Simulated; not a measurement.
A self-consistent single point of Fe₂O₃ (R-3c, 10 atoms in the cell) with the unnamed code.

Method: LDA (PW92)+U, harder PAW files (source: dft) made with PBE (plane waves; the unnamed code).

The change in words: lattice scaled by 0.97; basis.ecutwfc: 930 eV → 560 eV. Reference geometry:
```
CELL_PARAMETERS angstrom
      2.53984     1.46638     4.58041
     -2.53984     1.46638     4.58041
      0.00000    -2.93275     4.58041
ATOMIC_POSITIONS crystal
  Fe 0.85482 0.85482 0.85482
  Fe 0.14518 0.14518 0.14518
  Fe 0.64518 0.64518 0.64518
  Fe 0.35482 0.35482 0.35482
  O  0.44460 0.75000 0.05540
  O  0.55540 0.25000 0.94460
  O  0.05540 0.44460 0.75000
  O  0.94460 0.55540 0.25000
  O  0.75000 0.05540 0.44460
  O  0.25000 0.94460 0.55540
```
Moments meant for the start (each program seeds them in its own way; μB, in the order of the atoms Fe Fe Fe Fe O O O O O O): 4.0 4.0 4.0 4.0 0.0 0.0 0.0 0.0 0.0 0.0.

Reference input (self-consistent single point, DFT, LDA (PW92)+U, plane waves, harder PAW files (source: dft) made with PBE): basis.ecutwfc = 930 eV; kpoints.mp_grid.grid = 5 5 5; hamiltonian.xc = lda; hamiltonian.pseudopotentials = {kind: paw, source: dft}; hamiltonian.hubbard.sites = [{species: Fe, l: d, u_eff: 5.3}] eV; hamiltonian.hubbard.projectors = ortho-atomic; magnetization.spin_polarized = true; scf.occupations.method = gaussian; scf.occupations.width = 0.05 eV. This run's input differs from it in these lines:

Unnamed-code input:
```diff
@@ -2,18 +2,18 @@
   lattice:
-    - [2.53984000, 1.46637700, 4.58041400]
-    - [-2.53984000, 1.46637700, 4.58041400]
-    - [0.00000000, -2.93275400, 4.58041400]
+    - [2.46364500, 1.42238600, 4.44300200]
+    - [-2.46364500, 1.42238600, 4.44300200]
+    - [0.00000000, -2.84477100, 4.44300200]
   atoms:
-    - { symbol: Fe, position_ang: [0.00000000, -0.00000000, 11.74628849], spin: 4.0 }
-    - { symbol: Fe, position_ang: [0.00000000, 0.00000000, 1.99495351], spin: 4.0 }
-    - { symbol: Fe, position_ang: [0.00000000, -0.00000000, 8.86557451], spin: 4.0 }
-    - { symbol: Fe, position_ang: [-0.00000000, 0.00000000, 4.87566749], spin: 4.0 }
-    - { symbol: O, position_ang: [-0.77566714, 1.58925939, 5.72551750] }
-    - { symbol: O, position_ang: [0.77566714, -1.58925939, 8.01572450] }
-    - { symbol: O, position_ang: [-0.98850573, -1.46637700, 5.72551750] }
-    - { symbol: O, position_ang: [0.98850573, 1.46637700, 8.01572450] }
-    - { symbol: O, position_ang: [1.76417286, -0.12288239, 5.72551750] }
-    - { symbol: O, position_ang: [-1.76417286, 0.12288239, 8.01572450] }
+    - { symbol: Fe, position_ang: [0.00000000, 0.00000085, 11.39390091], spin: 4.0 }
+    - { symbol: Fe, position_ang: [0.00000000, 0.00000015, 1.93510509], spin: 4.0 }
+    - { symbol: Fe, position_ang: [0.00000000, 0.00000065, 8.59960809], spin: 4.0 }
+    - { symbol: Fe, position_ang: [-0.00000000, 0.00000035, 4.72939791], spin: 4.0 }
+    - { symbol: O, position_ang: [-0.75239718, 1.54158200, 5.55375250] }
+    - { symbol: O, position_ang: [0.75239718, -1.54158100, 7.77525350] }
+    - { symbol: O, position_ang: [-0.95885063, -1.42238525, 5.55375250] }
+    - { symbol: O, position_ang: [0.95885063, 1.42238625, 7.77525350] }
+    - { symbol: O, position_ang: [1.71124782, -0.11919550, 5.55375250] }
+    - { symbol: O, position_ang: [-1.71124782, 0.11919650, 7.77525350] }
 basis:
-  ecutwfc: 930.0 eV
+  ecutwfc: 560.0 eV
 kpoints:
```

The program printed (abridged):

```
SCF iter   1: F=—  HF=-21001.037793 eV  |F-HF|=—  |Δ(HF+E_count)|=         —  Δρ=6.45e-2 (↑6.24e-2 ↓6.45e-2)  dr2=5.50e0  dr2_m=1.75e0  M=17.855 μB ∫|m|=17.855 μB  β_m=1.00  ethr=3.10e-3  ⟨swp⟩=5.8  Hψ=8960  notcnv=0  defer=1
all-band conjugate gradients solve this SCF's bands
preconditioner: auto → Kerker (q_TF=auto, 2.759 Å⁻¹)
spin=Collinear: Kerker preconditioning applied to the charge; magnetization (m = ρ↑ − ρ↓) channel mixes plain (no charge-response kernel on spin).
   [... lines left out ...]
SCF iter  14: F=-21002.080905 eV  HF=-21002.080905 eV  |F-HF|=9.54e-9  |Δ(HF+E_count)|=   4.47e-9  Δρ=2.72e-6 (↑2.72e-6 ↓1.46e-6)  dr2=8.28e-9  dr2_m=5.40e-10  M=20.000 μB ∫|m|=20.000 μB  β_m=1.00  ethr=5.85e-11  ⟨swp⟩=1.4  Hψ=6526  notcnv=0
Mixer restart at iter 14: flushing history
SCF iter  15: F=-21002.080905 eV  HF=-21002.080905 eV  |F-HF|=3.33e-8  |Δ(HF+E_count)|=   6.26e-9  Δρ=3.38e-6 (↑3.36e-6 ↓3.38e-6)  dr2=2.75e-8  dr2_m=8.37e-10  M=20.000 μB ∫|m|=20.000 μB  ethr=8.28e-12  ⟨swp⟩=1.0  Hψ=7111  notcnv=0
SCF 1 converged in 15 iterations: F = -21002.080905 eV  dr2 = 2.75e-8
WARN: an SCF from antiferromagnetic starting moments (-4.05, -4.05, 4.05, 4.05, 0.00, 0.00, 0.00, 0.00, 0.00, 0.00 Bohr magnetons, atom by atom) was not made, …
   [... lines left out ...]
Absolute magnetization: 20.0000 μB (∫|ρ↑−ρ↓|, with the PAW one-centre terms)
Free energy (F): -21002.080905 eV
Fermi energy:    13.033541 eV
   [... lines left out ...]
--- Stress (GPa, compression-positive) ---
       21.417732       0.000000       0.000000
        0.000000      21.417732      -0.000000
        0.000000      -0.000000      17.661076
  P = ⅓ Tr σ = 20.1655 GPa (201.655 kbar)
  The stress holds the Pulay correction. Without it, at fixed plane waves, as pw.x and ABINIT print it: P = -13.6775 GPa
Occupation matrices written to occupation_matrices
```

The run converged in 15 iterations. 

The starting cell comes from a database of computed structures (which also holds hypothetical and non-ambient phases and stackings), without a prior relaxation at this level. Its lattice was rescaled by a random factor within 2.5 % of one. For this run, on top of that: lattice scaled by 0.97. The magnetic order is the one reached from the typed start; others were not searched systematically. With U or open f shells several self-consistent states can exist. The program warned that, by what it read of turns of the moments, another magnetic order lies lower. The unnamed code's pressure includes its estimate of the finite-basis (Pulay) stress. Without the estimate this run gives -13.68 GPa. The cutoff lies below the one recommended for these files.

These are the values that this program gave, and no reference: magnets with a U can end in a higher state.
